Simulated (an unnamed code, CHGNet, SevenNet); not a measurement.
LiNbO3 (model structure, started from the LiNbO3 type, R3c, No. 161, 10 atoms in the cell): properties by level of theory

```tsv
level (code)	lattice constant a (Å)	c axis length (Å)
CHGNet 0.3.0	5.229	14.148
CHGNet-r²SCAN	5.153	13.997
SevenNet-l3i5	5.221	14.129
PBEsol (unnamed code)	5.134	13.827
PBE-D3(BJ) (unnamed code)	5.131	13.890
r²SCAN+rVV10 (unnamed code)	5.116	13.841
```

The unnamed code's density-functional and Hartree–Fock values are scalar-relativistic unless marked +SOC, with PAW data made under PBE.

A model structure was made by putting elements into a prototype or built by hand; here it ended with the formula and space group of a phase in our tables.

The unnamed code is a quantum-chemistry and plane-wave program.
